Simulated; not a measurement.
A structure of BN 3C slid on a glide plane off equilibrium:

```yaml
crystal:
  lattice:
    - [2.56305, 0.00000, 0.00000]
    - [-1.28153, 2.21967, 0.00000]
    - [0.00000, 0.59191, 12.55633]
  atoms:
    - { symbol: B, position: [0.00000, 0.00000, 0.00000] }
    - { symbol: N, position: [0.98333, 0.96667, 0.12500] }
    - { symbol: B, position: [0.31111, 0.62222, 0.16667] }
    - { symbol: N, position: [0.29444, 0.58889, 0.29167] }
    - { symbol: B, position: [0.62222, 0.24445, 0.33333] }
    - { symbol: N, position: [0.60556, 0.21111, 0.45833] }
    - { symbol: B, position: [0.93333, 0.86667, 0.50000] }
    - { symbol: N, position: [0.91667, 0.83333, 0.62500] }
    - { symbol: B, position: [0.24444, 0.48889, 0.66667] }
    - { symbol: N, position: [0.22778, 0.45556, 0.79167] }
    - { symbol: B, position: [0.55556, 0.11111, 0.83333] }
    - { symbol: N, position: [0.53889, 0.07778, 0.95833] }
```

Calculation: PBE (plane waves to 420 eV, PAW). Scalar-relativistic, without spin–orbit coupling. Its k-point mesh 9×9×2, Fermi–Dirac width 0.01 eV.

Q: What forces act on the atoms (eV/Å, in the order given)?

A: 
```csv
atom,Fx,Fy,Fz
B1,0.000,-1.322,3.694
N2,0.000,-0.352,-0.038
B3,0.000,0.197,0.056
N4,0.000,-0.042,-0.057
B5,0.000,0.004,0.059
N6,0.000,-0.004,-0.056
B7,0.000,0.000,0.056
N8,0.000,-0.001,-0.057
B9,0.000,-0.011,0.057
N10,0.000,-0.114,-0.123
B11,0.000,0.191,0.051
N12,0.000,1.453,-3.641
```
